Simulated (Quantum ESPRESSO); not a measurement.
Output of a Quantum ESPRESSO run (abridged):

```
     Message from routine setup:
     using ibrav=0 with symmetry is DISCOURAGED, use correct ibrav instead
     G-vector sticks info
     --------------------
     sticks:   dense  smooth     PW     G-vecs:    dense   smooth      PW
     Sum        1905    1525    447                54355    38841    6237

     bravais-lattice index     =            0
     lattice parameter (alat)  =      12.5241  a.u.
     unit-cell volume          =    1137.4235 (a.u.)^3
     number of atoms/cell      =            6
     number of atomic types    =            2
     number of electrons       =        36.00
     number of Kohn-Sham states=           22
     kinetic-energy cutoff     =      40.0000  Ry
     charge density cutoff     =     200.0000  Ry
     scf convergence threshold =      1.0E-08
     mixing beta               =       0.7000
     number of iterations used =            8  plain     mixing
     Exchange-correlation= SLA  PW   PSX  PSC
                           (   1   4  10   8   0   0   0)

     crystal axes: (cart. coord. in units of alat)
               a(1) = (  -0.432529   0.798204   0.419273 )
               a(2) = (   0.432529  -0.798204   0.419273 )
               a(3) = (   0.432529   0.798204  -0.419273 )

     reciprocal axes: (cart. coord. in units 2 pi/alat)
               b(1) = (  0.000000  0.626406  1.192542 )
               b(2) = (  1.155992  0.000000  1.192542 )
               b(3) = (  1.155992  0.626406  0.000000 )

     ./be_pbesol_v1.4.uspp.F.UPF
     Pseudo is Ultrasoft, Zval =  4.0
     Using radial grid of  769 points,  6 beta functions with:
     Q(r) pseudized with 10 coefficients,  rinner =    1.000   1.000   1.000
                                                       1.000   1.000

     ./br_pbesol_v1.4.uspp.F.UPF
     Pseudo is Ultrasoft + core correction, Zval =  7.0
     Using radial grid of  879 points,  6 beta functions with:
     Q(r) pseudized with  8 coefficients,  rinner =    1.200   1.200   1.200
                                                       1.200   1.200

     atomic species   valence    mass     pseudopotential
     Be                4.00     9.01220     Be( 1.00)
     Br                7.00    79.90400     Br( 1.00)

      8 Sym. Ops., with inversion, found ( 4 have fractional translation)

   Cartesian axes

     site n.     atom                  positions (alat units)
         1        Be     tau(   1) = (   0.0000000   0.0000000   0.2096363  )
         2        Be     tau(   2) = (   0.0000000   0.0000000   0.6289088  )
         3        Br     tau(   3) = (   0.1812469   0.1810167   0.0000000  )
         4        Br     tau(   4) = (   0.2512819   0.6171872   0.4192726  )
         5        Br     tau(   5) = (   0.1812469  -0.1810167   0.4192726  )
         6        Br     tau(   6) = (   0.2512819   0.9792205   0.0000000  )

     number of k points=    27  Gaussian smearing, width (Ry)=  0.0015
                       cart. coord. in units 2pi/alat
        k(    1) = (   0.0000000   0.0000000   0.0000000), wk =   0.0160000
        k(    2) = (   0.2311985   0.1252813   0.0000000), wk =   0.0640000
        k(    3) = (   0.4623970   0.2505626   0.0000000), wk =   0.0640000
   [... 24 lines left out ...]

     Dense  grid:    54355 G-vectors     FFT dimensions: (  60,  60,  60)

     Smooth grid:    38841 G-vectors     FFT dimensions: (  54,  54,  54)

     Initial potential from superposition of free atoms

     starting charge      35.9996, renormalised to      36.0000

     Self-consistent Calculation

     iteration #  1     ecut=    40.00 Ry     beta= 0.70
     Davidson diagonalization with overlap
     ethr =  1.00E-02,  avg # of iterations =  4.3

     Threshold (ethr) on eigenvalues was too large:
     Diagonalizing with lowered threshold

     Davidson diagonalization with overlap
     ethr =  1.06E-04,  avg # of iterations =  8.8

     total energy              =    -218.67921492 Ry
     estimated scf accuracy    <       0.05818268 Ry

     iteration #  2     ecut=    40.00 Ry     beta= 0.70
     Davidson diagonalization with overlap
     ethr =  1.62E-04,  avg # of iterations =  2.9

     total energy              =    -218.68959754 Ry
     estimated scf accuracy    <       0.00337345 Ry

     iteration #  3     ecut=    40.00 Ry     beta= 0.70
     Davidson diagonalization with overlap
     c_bands:  2 eigenvalues not converged
     c_bands:  1 eigenvalues not converged
     c_bands:  1 eigenvalues not converged
     c_bands:  1 eigenvalues not converged
     c_bands:  1 eigenvalues not converged
     ethr =  9.37E-06,  avg # of iterations = 14.9

     total energy              =    -218.69158354 Ry
     estimated scf accuracy    <       0.00072712 Ry

   [... 5 blocks of this kind left out ...]

     iteration #  9     ecut=    40.00 Ry     beta= 0.70
     Davidson diagonalization with overlap
     ethr =  4.88E-09,  avg # of iterations =  3.7

     total energy              =    -218.69190601 Ry
     estimated scf accuracy    <       0.00000074 Ry

     iteration # 10     ecut=    40.00 Ry     beta= 0.70
     Davidson diagonalization with overlap
     ethr =  2.05E-09,  avg # of iterations =  4.0

     End of self-consistent calculation

          k = 0.0000 0.0000 0.0000 (  4873 PWs)   bands (ev):

   -97.4734 -97.4730 -13.3951 -12.6421 -12.4932 -12.4607  -3.1824  -2.8046
    -2.5641  -1.6245  -1.3470  -1.1796  -1.0161  -0.8083   0.2540   0.4245
     0.5110   0.5466   5.9017   6.2140   7.6089   7.8672

          k = 0.2312 0.1253 0.0000 (  4872 PWs)   bands (ev):

   -97.4734 -97.4729 -13.3540 -12.6446 -12.5246 -12.4799  -3.1219  -2.8077
    -2.6091  -1.5428  -1.3826  -1.1644  -1.1002  -0.5000   0.0995   0.1692
     0.3987   0.6154   6.4513   6.5918   7.6254   7.8001

   [... 25 blocks of this kind left out ...]

     the Fermi energy is     1.6385 ev

!    total energy              =    -218.69190634 Ry
     estimated scf accuracy    <          5.9E-10 Ry
     smearing contrib. (-TS)   =      -0.00000000 Ry
     internal energy E=F+TS    =    -218.69190634 Ry

     The total energy is F=E-TS. E is the sum of the following terms:
     one-electron contribution =     -73.53225142 Ry
     hartree contribution      =      39.42019481 Ry
     xc contribution           =     -88.50732701 Ry
     ewald contribution        =     -96.07252272 Ry

     convergence has been achieved in  10 iterations

     Forces acting on atoms (cartesian axes, Ry/au):

     atom    1 type  1   force =     0.00000000    0.00000000    0.00000000
     atom    2 type  1   force =     0.00000000    0.00000000    0.00000000
     atom    3 type  2   force =    -0.00347508   -0.00338566    0.00000000
     atom    4 type  2   force =     0.00347508    0.00338566    0.00000000
     atom    5 type  2   force =    -0.00347508    0.00338566    0.00000000
     atom    6 type  2   force =     0.00347508   -0.00338566   -0.00000000

     Total force =     0.009703     Total SCF correction =     0.000040

          total   stress  (Ry/bohr**3)                   (kbar)     P=       -4.36
  -0.00002225   0.00000000  -0.00000000           -3.27        0.00       -0.00
   0.00000000  -0.00002143   0.00000000            0.00       -3.15        0.00
   0.00000000   0.00000000  -0.00004518            0.00        0.00       -6.65

   JOB DONE.
```

Q: What input produced this log?

A: Other spellings and defaults could give the same log, and not every line can be read from it. The input that was run (DFT, PBEsol, plane waves, GBRV 1.5 ultrasoft (PBESOL) pseudopotentials):

```fortran
&CONTROL
  calculation = 'scf'
  prefix = 'bebr2'
  outdir = './work'
  pseudo_dir = './'
  tprnfor = .true.
  tstress = .true.
/
&SYSTEM
  ibrav = 0
  nat = 6
  ntyp = 2
  ecutwfc = 40
  ecutrho = 200
  occupations = 'smearing'
  smearing = 'gaussian'
  degauss = 0.00147
/
&ELECTRONS
  conv_thr = 1.0d-8
/
ATOMIC_SPECIES
Be     9.0122  be_pbesol_v1.4.uspp.F.UPF
Br    79.9040  br_pbesol_v1.4.uspp.F.UPF
CELL_PARAMETERS {angstrom}
  -2.866565000     5.290060000     2.778710000
   2.866565000    -5.290060000     2.778710000
   2.866565000     5.290060000    -2.778710000
ATOMIC_POSITIONS {crystal}
Be    0.250000000    0.250000000    0.000000000
Be    0.750000000    0.750000000    0.000000000
Br    0.113390000    0.209520000    0.322910000
Br    0.886610000    0.790480000    0.677090000
Br    0.386610000    0.709520000    0.096130000
Br    0.613390000    0.290480000    0.903870000
K_POINTS {automatic}
5 5 5  0 0 0
```

The starting cell comes from a database of computed structures (which also holds hypothetical and non-ambient phases and stackings), without a prior relaxation at this level.
